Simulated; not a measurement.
CdTe (F-43m) under uniaxial stress along [111] (compression positive): hole conductivity mass by PBE with spin-orbit coupling, rigid bands (plane waves, PAW). The unloaded cell, whose axes the loads refer to:

```yaml
crystal:
  lattice:
    - [0.00000, 3.24465, 3.24465]
    - [3.24465, 0.00000, 3.24465]
    - [3.24465, 3.24465, 0.00000]
  atoms:
    - { symbol: Cd, position: [0.00000, 0.00000, 0.00000] }
    - { symbol: Te, position: [0.25000, 0.25000, 0.25000] }
```

| uniaxial stress along [111] (compression positive) (GPa) | volume per atom (Å³) | hole conductivity mass (mₑ) |
|---|---|---|
| -0.5 | 34.29 | ? |
| 0 | 34.16 | 0.547 |
| 0.5 | 34.02 | 0.485 |
| 1.5 | 33.73 | 0.316 |

### Question
Fit a straight line to ln(hole conductivity mass) against the load over the rows given, and predict the row at -0.5 GPa.

### Answer
The means are x̄ = 0.667 GPa and ȳ = -0.8263; Σ(x − x̄)(y − ȳ) = -0.4372 and Σ(x − x̄)² = 1.167, so the slope of ln(mass) is -0.4372/1.167 per GPa, and the rows given lie within 4.0 % of the line. At -0.5 GPa the line gives 0.678 mₑ; the calculation gives 0.494 mₑ, 37 % from it, so the trend bends or changes character over this range.

Masses are for dilute carriers at 300 K, harmonic means over directions unless an axis is named. Stresses and pressures are the targets of the relaxation. The structure type is held at every load. Geometry: cell and atoms relaxed with PBEsol.
